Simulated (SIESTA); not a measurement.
**One base run on Y₆CoBi₂ (P-62m, 9 atoms in the cell) and variants with one or two settings moved**

```
CELL_PARAMETERS angstrom
      8.42135     0.00000     0.00000
     -4.21068     7.29310     0.00000
      0.00000     0.00000     4.11703
ATOMIC_POSITIONS crystal
  Y  0.23210 0.00000 0.00000
  Y  0.76790 0.76790 0.00000
  Y  0.00000 0.23210 0.00000
  Y  0.00000 0.60517 0.50000
  Y  0.60517 0.00000 0.50000
  Y  0.39483 0.39483 0.50000
  Co 0.00000 0.00000 0.50000
  Bi 0.33333 0.66667 0.00000
  Bi 0.66667 0.33333 0.00000
```

Base run A: GGA PBEsol, numerical atomic orbitals DZP, PseudoDojo PBEsol standard norm-conserving potentials (rewritten from UPF to PSML) in SIESTA, self-consistent single point.

Its settings: XC.functional = GGA; XC.authors = PBEsol; potentials = PseudoDojo PBEsol standard; PAO.BasisSize = DZP; PAO.EnergyShift = 0.01 Ry; MeshCutoff = 350 Ry; kgrid.MonkhorstPack = 3 3 5; OccupationFunction = MP; OccupationMPOrder = 0; ElectronicTemperature = 3156.43 K; MaxSCFIterations = 150; SCF.Mixer.Method = Pulay; SCF.Mixer.Weight = 0.25; SCF.Mixer.History = 8; SCF.DM.Tolerance = 1.0E-04.

The starting cell comes from a database of computed structures (which also holds hypothetical and non-ambient phases and stackings), without a prior relaxation at this level. Spin polarisation is off. Values carry the incompleteness of an atom-centred basis. In the base run, with a pressure of about -4 GPa the cell is away from its equilibrium volume at this level.

ΔF is the free energy per atom less that of run A. A dash stands where there is no value to compare (another energy zero or no entropy term, no result, no spin, no clean gap, or a mesh too coarse for one). Absolute energies have different zeros for different potentials, functionals, Hubbard and dispersion terms and are not compared across them.

Runs:
- B: 1 x 1 x 2 supercell, mesh divided and rounded up; kgrid.MonkhorstPack: 3 3 5 → 3 3 3
- C: SCF.DM.Tolerance: 1.0E-04 → default; SCF.DM.Converge: default → false; SCF.H.Converge: default → false; SCF.FreeE.Converge: default → true; SCF.FreeE.Tolerance: default → 1.0E-01 eV (so loose a test stops the cycle early: this run's energy, pressure and forces are not converged)
- D: kgrid.MonkhorstPack: 3 3 5 → 4 4 7
- E: kgrid.MonkhorstPack: 3 3 5 → 2 2 3
- F: Diag.Algorithm: default → expert
- G: MaxSCFIterations: 150 → 300; SCF.Mixer.Weight: 0.25 → 0.3
- H: PAO.SplitNorm: default → 0.15
- I: PAO.BasisSize: DZP → TZDP

```csv
run,ΔF (meV/atom),pressure (GPa),largest force (eV/Å),k-points,valence electrons
A,0.00,-3.81,0.191,23,113
B,-1.86,-3.80,0.184,14,226
C,5.2,-3.74,0.041,23,113
D,-2.6,-3.78,0.182,60,113
E,11.6,-3.73,0.216,8,113
F,0.00,-3.81,0.191,23,113
G,0.00,-3.81,0.191,23,113
H,0.00,-3.81,0.191,23,113
I,–,-4.04,0.147,23,113
```

Run F against A: The free energy hardly moves (within 1 meV/atom), the pressure stays at -3.81 GPa and the largest force stays at 0.191 eV/Å.

Run I against A: The pressure goes from -3.81 to -4.04 GPa and the largest force goes from 0.191 to 0.147 eV/Å.

Run E against A: The free energy rises by 11.6 meV/atom, the pressure stays near -3.73 GPa while the zz stress (positive for compression) goes from -3.72 to -3.02 GPa and the largest force goes from 0.191 to 0.216 eV/Å.
